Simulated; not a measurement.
Starting geometry of a relaxation of a model of amorphous Ti$_{20}$O$_{41}$Mg, as a machine-learned potential (CHGNet) left it. It is a model cell: composition and starting density were chosen by hand, and all elements were melted together.

```yaml
crystal:
  lattice:
    - [9.12159, 0.00000, 0.00000]
    - [0.00000, 9.12159, 0.00000]
    - [0.00000, 0.00000, 9.12159]
  atoms:
    - { symbol: Ti, position: [0.14152, 0.99262, 0.13144] }
    - { symbol: Ti, position: [0.62449, 0.31381, 0.15580] }
    - { symbol: Ti, position: [0.73405, 0.96019, 0.99125] }
    - { symbol: Ti, position: [0.30743, 0.93002, 0.64787] }
    - { symbol: Ti, position: [0.68563, 0.70385, 0.79375] }
    - { symbol: Ti, position: [0.62215, 0.58552, 0.46702] }
    - { symbol: Ti, position: [0.99962, 0.69203, 0.32317] }
    - { symbol: Ti, position: [0.33637, 0.21434, 0.26045] }
    - { symbol: Ti, position: [0.70072, 0.22371, 0.48562] }
    - { symbol: Ti, position: [0.95448, 0.41249, 0.61583] }
    - { symbol: Ti, position: [0.98361, 0.14117, 0.89913] }
    - { symbol: Ti, position: [0.26003, 0.48248, 0.44722] }
    - { symbol: Ti, position: [0.93443, 0.00286, 0.57315] }
    - { symbol: Ti, position: [0.88702, 0.51853, 0.97842] }
    - { symbol: Ti, position: [0.56497, 0.95071, 0.35158] }
    - { symbol: Ti, position: [0.63370, 0.66499, 0.16041] }
    - { symbol: Ti, position: [0.99340, 0.34051, 0.23047] }
    - { symbol: Ti, position: [0.32604, 0.55920, 0.77281] }
    - { symbol: Ti, position: [0.24534, 0.60890, 0.13285] }
    - { symbol: Ti, position: [0.50869, 0.20550, 0.83983] }
    - { symbol: O, position: [0.97983, 0.83672, 0.45631] }
    - { symbol: O, position: [0.38413, 0.06417, 0.77867] }
    - { symbol: O, position: [0.54922, 0.18177, 0.32781] }
    - { symbol: O, position: [0.90720, 0.20363, 0.52656] }
    - { symbol: O, position: [0.21435, 0.65784, 0.35203] }
    - { symbol: O, position: [0.10941, 0.17014, 0.24307] }
    - { symbol: O, position: [0.95271, 0.31694, 0.01563] }
    - { symbol: O, position: [0.27747, 0.74865, 0.70974] }
    - { symbol: O, position: [0.73077, 0.00706, 0.45673] }
    - { symbol: O, position: [0.80815, 0.27615, 0.26634] }
    - { symbol: O, position: [0.78490, 0.71829, 0.99257] }
    - { symbol: O, position: [0.61797, 0.20851, 0.66631] }
    - { symbol: O, position: [0.25236, 0.41645, 0.22683] }
    - { symbol: O, position: [0.10570, 0.79498, 0.15432] }
    - { symbol: O, position: [0.79921, 0.65256, 0.29429] }
    - { symbol: O, position: [0.16520, 0.48276, 0.63155] }
    - { symbol: O, position: [0.88408, 0.53825, 0.77482] }
    - { symbol: O, position: [0.32983, 0.01287, 0.21223] }
    - { symbol: O, position: [0.55254, 0.74601, 0.35095] }
    - { symbol: O, position: [0.67408, 0.16036, 0.97514] }
    - { symbol: O, position: [0.37952, 0.34951, 0.78964] }
    - { symbol: O, position: [0.21165, 0.56380, 0.93576] }
    - { symbol: O, position: [0.01035, 0.54164, 0.14329] }
    - { symbol: O, position: [0.70058, 0.46972, 0.03658] }
    - { symbol: O, position: [0.89031, 0.00102, 0.76902] }
    - { symbol: O, position: [0.92045, 0.01226, 0.06081] }
    - { symbol: O, position: [0.44227, 0.26225, 0.07809] }
    - { symbol: O, position: [0.57876, 0.47521, 0.27511] }
    - { symbol: O, position: [0.03469, 0.27583, 0.75003] }
    - { symbol: O, position: [0.75191, 0.42617, 0.53010] }
    - { symbol: O, position: [0.62796, 0.89126, 0.83152] }
    - { symbol: O, position: [0.43216, 0.66439, 0.10823] }
    - { symbol: O, position: [0.01634, 0.46506, 0.41178] }
    - { symbol: O, position: [0.29856, 0.27255, 0.45795] }
    - { symbol: O, position: [0.42209, 0.95136, 0.49176] }
    - { symbol: O, position: [0.52151, 0.60504, 0.81990] }
    - { symbol: O, position: [0.16283, 0.06827, 0.94499] }
    - { symbol: O, position: [0.13889, 0.03215, 0.60430] }
    - { symbol: O, position: [0.70905, 0.71137, 0.59585] }
    - { symbol: O, position: [0.63120, 0.90060, 0.15201] }
    - { symbol: O, position: [0.43617, 0.53650, 0.53961] }
    - { symbol: Mg, position: [0.23617, 0.23231, 0.66878] }
```

Calculation: PBE, scalar-relativistic without spin-orbit coupling (plane waves to 420 eV, PAW). Sampling: the zone centre alone; Fermi-Dirac width 0.02 eV; no spin polarisation. The cell may change its shape at fixed volume.

Cut-offs for bonds: Ti-Ti 3.12 Å, Ti-O 2.52 Å, Ti-Mg 3.16 Å, O-O 1.58 Å, O-Mg 2.48 Å, Mg-Mg 3.19 Å. Two cations that share two anions don't count as bonded, nor two that share one unless they lie closer than Ti-Ti 3.04 Å, Ti-Mg 3.07 Å, Mg-Mg 3.10 Å.

Question: What does the relaxation do?

Answer: The energy falls by 8 meV/atom in 22 steps, and the largest force component goes from 0.53 to 0.028 eV/Å. The run converged. Stress components of up to 1.7 GPa stay. Mean coordination at one set of cut-offs (metal atoms count anions alone where O, N, F or Cl are present): Ti 5.60 to 5.50, O 2.88 to 2.83, Mg 6.00 to 6.00.

Question: Which 12 atoms move most, and how (Å, apart from the cell's own change and a common shift)?

Answer: 
```tsv
atom	dx	dy	dz
Ti20	0.15	0.03	-0.24
O47	-0.13	0.05	0.19
O45	0.13	0.04	-0.15
O58	0.07	0.04	-0.18
O21	0.03	-0.13	0.12
O33	-0.14	-0.04	0.06
O32	0.09	0.01	-0.13
Ti3	-0.10	0.06	0.11
O57	0.09	-0.10	0.06
O37	-0.08	-0.12	0.04
O55	0.10	-0.05	0.10
Ti9	0.08	0.04	-0.12
```
